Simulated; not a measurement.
Output of an unnamed-code run (abridged):

```
WARN the atoms were moved onto the symmetric positions of the space group found under crystal.symmetry.tolerance 1.0e-5 (fractional …
WARN dft: RAYON_NUM_THREADS=1 ignored (pool sized by the plan → 1); use --threads N
Pseudopotentials: kind: paw
Pseudopotential: Ge, paw, valence charge 14
Pseudopotential: Co, paw, valence charge 17
Pseudopotential: Cr, paw, valence charge 14
Crystal: 6 atoms, lattice volume = 74.653 Å³
Basis set: ecut = 420.4159175005146 eV, 1421 PW (Γ)
Bands: 62, of which v1, the nominal top of the filled ones, is band 45 counted from 1 (44 counted from 0)
Symmetry: 24 space group operations
Space group: P63/mmc (ITA 194), of the structure as read, at distance tolerance 4.2e-5 Å
Magnetic group: BNS 194.263 (UNI 1493), of the structure as read, at distance tolerance 4.2e-5 Å
k-points: 21 of 180
PAW frozen core: Ge, regenerated for the run's functional, and the local potential with it
PAW frozen core: Co, regenerated for the run's functional, and the local potential with it
PAW frozen core: Cr, regenerated for the run's functional, and the local potential with it
Initial density: superposition of atomic densities (chi_scale 0.1, normalization cell)
Starting moments: Σ|m| = 12 μB on 4 of 6 sites
Initial wavefunctions: pseudopotential atomic-orbital guess
Eigensolver: davidson
Functional: x = slater, c = lda
SCF iter   1: F=—  HF=-25207.515026 eV  |F-HF|=—  |Δ(HF+E_count)|=         —  Δρ=2.49e-1 (↑2.49e-1 ↓1.60e-1)  dr2=1.92e1  dr2_m=2.57e1  M=2.799 μB ∫|m|=2.948 μB  β_m=0.30  ethr=3.10e-3  ⟨swp⟩=5.1  Hψ=8137  notcnv=0
Mixer restart at iter 1: flushing history
all-band conjugate gradients solve this SCF's bands
preconditioner: auto → Kerker (q_TF=auto, 2.815 Å⁻¹)
spin=Collinear: Kerker preconditioning applied to the charge; magnetization (m = ρ↑ − ρ↓) channel mixes plain (no charge-response kernel on spin).
SCF iter   2: F=—  HF=-25203.270980 eV  |F-HF|=—  |Δ(HF+E_count)|=    4.24e0  Δρ=1.40e-1 (↑1.40e-1 ↓1.28e-1)  dr2=6.47e0  dr2_m=1.12e1  M=3.425 μB ∫|m|=3.587 μB  β_m=0.54  ethr=3.10e-3  ⟨swp⟩=2.1  Hψ=4936  notcnv=0  defer=281
   [... lines left out ...]
SCF iter  18: F=—  HF=-25203.428133 eV  |F-HF|=—  |Δ(HF+E_count)|=   2.09e-6  S|Δr|=    0.00e0  Δρ=3.41e-5 (↑1.71e-5 ↓3.41e-5)  dr2=1.63e-6  dr2_m=5.64e-8  M=4.320 μB ∫|m|=4.527 μB  β_m=0.92  ethr=4.23e-10  ⟨swp⟩=2.3  Hψ=4324  notcnv=0  defer=271
SCF iter  19: F=—  HF=-25203.428133 eV  |F-HF|=—  |Δ(HF+E_count)|=   1.11e-7  S|Δr|=    0.00e0  Δρ=4.09e-5 (↑3.26e-5 ↓4.09e-5)  dr2=3.56e-6  dr2_m=4.11e-8  M=4.320 μB ∫|m|=4.527 μB  β_m=0.96  ethr=4.23e-10  ⟨swp⟩=2.0  Hψ=3075  notcnv=0  defer=271
SCF iter  20: F=—  HF=-25203.428133 eV  |F-HF|=—  |Δ(HF+E_count)|=   1.04e-7  S|Δr|=    0.00e0  Δρ=2.17e-5 (↑1.84e-5 ↓2.17e-5)  dr2=1.06e-6  dr2_m=1.23e-8  M=4.321 μB ∫|m|=4.527 μB  β_m=0.84  ethr=4.23e-10  ⟨swp⟩=2.0  Hψ=2798  notcnv=0  defer=271
SCF iter  21: F=-25203.428133 eV  HF=-25203.428133 eV  |F-HF|=1.02e-8  |Δ(HF+E_count)|=   5.04e-8  S|Δr|=    0.00e0  Δρ=2.35e-6 (↑2.19e-6 ↓2.35e-6)  dr2=1.15e-8  dr2_m=6.59e-10  M=4.321 μB ∫|m|=4.527 μB  ethr=1.11e-10  ⟨swp⟩=7.9  Hψ=10271  notcnv=0
SCF 1 converged in 21 iterations: F = -25203.428133 eV  dr2 = 1.15e-8
WARN: an SCF from ferrimagnetic starting moments (0.00, 0.00, 3.00, 3.00, -3.00, 3.00 Bohr magnetons, atom by atom) was not made, by what the run has read of …
Stability not checked (fill_not_monotonic)
SCF converged after 21 iterations
Magnetization: 4.3207 μB (47.1604 up, 42.8396 down)
Absolute magnetization: 4.5273 μB (∫|ρ↑−ρ↓|, with the PAW one-centre terms)
Spin contamination: 0.0880 ħ² per cell (⟨S²⟩ above its minimum at these occupations)
Per-site moments (μB) at R_I (Å): [(-0.03011231097789175, 0.974733287146609), (-0.03011231097789201, 0.974733287146609), (0.4862616013974862, 0.974733287146609), (0.48626160139748603, 0.974733287146609), (1.580997695006788, 1.0613684812500002), [...]
Free energy (F): -25203.428133 eV
Harris-Foulkes:  -25203.428133 eV  (|F-HF|=1.02e-8)
Internal energy: -25203.461926 eV  (E = F + TS)
E sigma→0 (E₀):  -25203.439397 eV
Entropy (-TS):   0.033793 eV (5.632 meV/atom)
Fermi energy:    16.919902 eV
--- Per-component energies (eV) ---
  E_band       = -940.477354
  E_kinetic    = 1826.938767
  E_local      = -12321.228854  (includes V_loc(G=0)·N_el)
  E_nonlocal   = 1941.531537
  E_hartree    = 5310.592739
  E_xc         = -744.755984
  E_vxc        = -897.738062  (∫ρ·V_xc dr)
  E_paw        = -9080.263480  (= ΣΔE_a)
  E_vpaw       = -2111.172890  (= ΣTr[D̂ρ^β])
   [... lines left out ...]
--- Stress (GPa, compression-positive) ---
      -15.232069      -0.000000       0.000000
       -0.000000     -15.232069       0.000000
        0.000000       0.000000     -16.609191
  P = ⅓ Tr σ = -15.6911 GPa (-156.911 kbar)
  The stress holds the Pulay correction. Without it, at fixed plane waves, as pw.x and ABINIT print it: P = -15.8354 GPa
--- Band table (eV; the first three rows and the last of 42) ---
  k-point 0 ↑: bands = ["-77.1981", "-77.1977", "-54.6496", "-54.5935", "-40.9398", "-40.9398", "-40.9381", "-40.9381", "-40.8722", "-40.8671", "-26.4418", "-26.3945", "-26.3945", "-26.3457", "-26.3457", "-26.0084", "-7.5554", "-7.5493", "-7.5335", [...]
  k-point 1 ↑: bands = ["-77.1980", "-77.1977", "-54.6442", "-54.5989", "-40.9397", "-40.9397", "-40.9383", "-40.9383", "-40.8717", "-40.8676", "-26.4012", "-26.3898", "-26.3898", "-26.3504", "-26.3504", "-26.0506", "-7.5538", "-7.5488", "-7.5313", [...]
  k-point 2 ↑: bands = ["-77.1979", "-77.1978", "-54.6303", "-54.6129", "-40.9392", "-40.9392", "-40.9387", "-40.9387", "-40.8705", "-40.8689", "-26.3777", "-26.3777", "-26.3626", "-26.3626", "-26.2942", "-26.1602", "-7.5506", "-7.5487", "-7.5254", [...]
  k-point 20 ↓: bands = ["-76.6347", "-76.6347", "-53.0013", "-52.9829", "-40.3927", "-40.3927", "-40.3925", "-40.3919", "-40.3282", "-40.3282", "-24.9630", "-24.8232", "-24.6700", "-24.6700", "-24.6531", "-24.6531", "-7.5544", "-7.5544", "-7.5333", [...]
```

The structure:

```
CELL_PARAMETERS angstrom
      4.09282     0.00000     0.00000
     -2.04641     3.54448     0.00000
      0.00000     0.00000     5.14603
ATOMIC_POSITIONS crystal
  Ge 0.33333 0.66667 0.75000
  Ge 0.66667 0.33333 0.25000
  Co 0.33333 0.66667 0.25000
  Co 0.66667 0.33333 0.75000
  Cr 0.00000 0.00000 0.00000
  Cr 0.00000 0.00000 0.50000
```
Moments meant for the start (each program seeds them in its own way; μB, in the order of the atoms Ge Ge Co Co Cr Cr): 0.0 0.0 3.0 3.0 3.0 3.0.

Question: What input produced this log?

Answer: Other spellings and defaults could give the same log, and not every line can be read from it. The input that was run (DFT, LDA (PW92), plane waves, default PAW files made with PBE):

Unnamed-code input:
```yaml
crystal:
  lattice:
    - [4.092818, 0.000000, 0.000000]
    - [-2.046409, 3.544485, 0.000000]
    - [0.000000, 0.000000, 5.146029]
  atoms:
    - { symbol: Ge, position: [0.333333, 0.666667, 0.750000] }
    - { symbol: Ge, position: [0.666667, 0.333333, 0.250000] }
    - { symbol: Co, position: [0.333333, 0.666667, 0.250000], spin: 3.0 }
    - { symbol: Co, position: [0.666667, 0.333333, 0.750000], spin: 3.0 }
    - { symbol: Cr, position: [0.000000, 0.000000, 0.000000], spin: 3.0 }
    - { symbol: Cr, position: [0.000000, 0.000000, 0.500000], spin: 3.0 }
basis:
  ecutwfc: 30.9 Ry
kpoints:
  mp_grid:
    grid: [6, 6, 5]
hamiltonian:
  xc: lda
  pseudopotentials:
    kind: paw
magnetization:
  spin_polarized: true
scf:
  occupations:
    method: cold
    width: 0.02 Ry
output:
  forces: true
  eigenvalues: true
  stress: true
```

The starting cell comes from a database of published, mostly measured structures (it also holds non-ambient and calculated ones), without a prior relaxation at this level. Its lattice was rescaled by a random factor within 2.5 % of one. The magnetic order is the one reached from the typed start; others were not searched systematically. The program warned that, by what it read of turns of the moments, another magnetic order lies lower. With a pressure of about -16 GPa the cell is away from its equilibrium volume at this level. The unnamed code's pressure includes its estimate of the finite-basis (Pulay) stress.

The unnamed code is a quantum-chemistry and plane-wave program.
